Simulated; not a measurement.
InN, thickness series

Consider InN in the zinc blende structure (space group F-43m, No. 216).

```yaml
crystal:
  lattice:
    - [0.00000, 2.49330, 2.49330]
    - [2.49330, 0.00000, 2.49330]
    - [2.49330, 2.49330, 0.00000]
  atoms:
    - { symbol: N, position: [0.75000, 0.75000, 0.75000] }
    - { symbol: In, position: [0.00000, 0.00000, 0.00000] }
```

Cartesian axes are those of the cell as printed.

Free-standing slabs (2 atom(s) a layer) normal to [110] with 15 Å of vacuum; in-plane cell held at bulk.

Calculations: PBEsol (plane waves to 420 eV, PAW, no SOC).

Notes on the quantities. layer's space group: with vacuum; excess energy per area of both faces: slab less bulk energy over the cell's area: twice a surface energy; uncertain by up to 0.1 J/m².

| case | layer's space group | excess energy per area of both faces | band gap |
|---|---|---|---|
| base | – | – | zero |
| 1 layer | Pmm2 (No. 25) | – | 1.15 eV |
| 2 layers | Pmn2_1 (No. 31) | [?] | [?] |
| 3 layers | Pmm2 (No. 25) | 2.99 J/m² | 0.63 eV |
| 4 layers | Pmn2_1 (No. 31) | 2.9 J/m² | 0.65 eV |
| 5 layers | Pmm2 (No. 25) | 2.9 J/m² | 0.46 eV |
| 6 layers | Pmn2_1 (No. 31) | 2.9 J/m² | 0.43 eV |
| 7 layers | Pmm2 (No. 25) | 2.9 J/m² | 0.34 eV |

Task: Complete the table.

Result: 
- 2 layers, excess energy per area of both faces: 2.44 J/m²
- 2 layers, band gap: 1.17 eV

The excess energy carries the mismatch between the slab's and the bulk's meshes. No phonon test of stability was made. The final runs are not spin-polarised. This is not the structure that InN has at room temperature and ambient pressure. A zero or small gap of InN can be the functional's error rather than a property of the material.

The program is a first-principles code.
